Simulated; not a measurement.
A structure of fcc Pb (0 0 1) on monoclinic HfO2 (0 0 1) (film strained to the substrate, faces as cut) off equilibrium:

```yaml
crystal:
  lattice:
    - [5.21201, 0.00000, -0.00010]
    - [0.00000, 5.16153, -0.01599]
    - [-0.00054, -0.07883, 23.67171]
  atoms:
    - { symbol: Hf, position: [0.51743, 0.07874, 0.08407] }
    - { symbol: Hf, position: [0.99566, 0.65188, 0.09398] }
    - { symbol: O, position: [0.22138, 0.32815, 0.10620] }
    - { symbol: O, position: [0.71965, 0.40449, 0.06120] }
    - { symbol: O, position: [0.79754, 0.96046, 0.13984] }
    - { symbol: O, position: [0.30836, 0.87644, 0.15096] }
    - { symbol: O, position: [0.27499, 0.82206, 0.04085] }
    - { symbol: O, position: [0.77778, 0.88265, 0.03037] }
    - { symbol: Hf, position: [0.51409, 0.26809, 0.30077] }
    - { symbol: Hf, position: [0.59483, 0.74417, 0.20999] }
    - { symbol: Hf, position: [0.01411, 0.83563, 0.31973] }
    - { symbol: Hf, position: [0.09407, 0.18462, 0.18926] }
    - { symbol: O, position: [0.23274, 0.50463, 0.33318] }
    - { symbol: O, position: [0.86882, 0.50664, 0.17377] }
    - { symbol: O, position: [0.73281, 0.59897, 0.28734] }
    - { symbol: O, position: [0.37611, 0.41406, 0.22103] }
    - { symbol: O, position: [0.80047, 0.14114, 0.35944] }
    - { symbol: O, position: [0.31400, 0.04996, 0.37174] }
    - { symbol: O, position: [0.30050, 0.96239, 0.26111] }
    - { symbol: O, position: [0.81396, 0.05370, 0.24881] }
    - { symbol: Hf, position: [0.49610, 0.45029, 0.52650] }
    - { symbol: Hf, position: [0.59411, 0.91867, 0.43121] }
    - { symbol: Hf, position: [0.01770, 0.02292, 0.53640] }
    - { symbol: Hf, position: [0.09492, 0.35937, 0.41052] }
    - { symbol: O, position: [0.21978, 0.69680, 0.55934] }
    - { symbol: O, position: [0.87609, 0.68935, 0.39947] }
    - { symbol: O, position: [0.72157, 0.77399, 0.51427] }
    - { symbol: O, position: [0.36879, 0.59650, 0.44680] }
    - { symbol: O, position: [0.77503, 0.27838, 0.57967] }
    - { symbol: O, position: [0.27811, 0.21824, 0.59017] }
    - { symbol: O, position: [0.29757, 0.14236, 0.48066] }
    - { symbol: O, position: [0.80840, 0.22637, 0.46959] }
    - { symbol: Pb, position: [0.05145, 0.02926, 0.75936] }
    - { symbol: Pb, position: [0.57188, 0.54086, 0.75822] }
    - { symbol: Pb, position: [0.54593, 0.04373, 0.66543] }
    - { symbol: Pb, position: [0.04907, 0.51563, 0.64367] }
    - { symbol: Pb, position: [0.04735, 0.05043, 0.95401] }
    - { symbol: Pb, position: [0.54926, 0.58423, 0.97711] }
    - { symbol: Pb, position: [0.55210, 0.04881, 0.86000] }
    - { symbol: Pb, position: [0.07261, 0.53903, 0.86211] }
```

These are PBE (plane waves to 420 eV, PAW) values and carry that method's errors. No spin–orbit coupling; the runs are not spin-polarised. Its k-point mesh 5×5×1, Fermi–Dirac width 0.05 eV.

### Question
What forces act on the atoms (eV/Å, in the order given), and what is the pressure?

### Answer
| atom | Fx | Fy | Fz |
|---|---|---|---|
| Hf1 | 0.095 | -0.248 | -0.307 |
| Hf2 | -0.060 | 0.314 | -0.613 |
| O3 | 0.002 | -0.017 | 0.142 |
| O4 | -0.012 | -0.129 | -0.029 |
| O5 | -0.104 | 0.016 | 0.326 |
| O6 | 0.086 | -0.051 | 0.373 |
| O7 | 0.030 | -0.034 | -0.009 |
| O8 | 0.077 | 0.125 | -0.148 |
| Hf9 | 0.007 | -0.196 | 0.120 |
| Hf10 | 0.046 | 0.184 | -0.827 |
| Hf11 | 0.001 | 0.192 | -0.114 |
| Hf12 | -0.088 | -0.172 | -0.496 |
| O13 | 0.001 | 0.148 | -0.172 |
| O14 | -0.021 | -0.155 | 0.381 |
| O15 | -0.004 | -0.149 | 0.171 |
| O16 | 0.167 | 0.132 | 0.236 |
| O17 | -0.077 | 0.042 | -0.115 |
| O18 | -0.034 | -0.054 | -0.303 |
| O19 | -0.076 | -0.045 | 0.105 |
| O20 | -0.032 | 0.046 | 0.288 |
| Hf21 | -0.062 | -0.319 | 0.618 |
| Hf22 | -0.098 | 0.165 | 0.504 |
| Hf23 | 0.104 | 0.235 | 0.299 |
| Hf24 | 0.035 | -0.196 | 0.838 |
| O25 | -0.030 | 0.130 | 0.053 |
| O26 | 0.170 | -0.135 | -0.237 |
| O27 | 0.005 | 0.016 | -0.141 |
| O28 | -0.017 | 0.154 | -0.385 |
| O29 | 0.012 | 0.054 | 0.015 |
| O30 | 0.088 | -0.116 | 0.145 |
| O31 | -0.102 | -0.015 | -0.321 |
| O32 | 0.090 | 0.048 | -0.378 |
| Pb33 | 0.024 | -0.032 | 0.308 |
| Pb34 | -0.073 | -0.034 | 0.382 |
| Pb35 | -0.084 | 0.035 | -0.276 |
| Pb36 | 0.049 | -0.051 | -0.078 |
| Pb37 | -0.102 | -0.124 | 0.283 |
| Pb38 | 0.047 | 0.024 | 0.059 |
| Pb39 | 0.022 | 0.095 | -0.280 |
| Pb40 | -0.081 | 0.118 | -0.417 |

Pressure: 0.97 GPa.
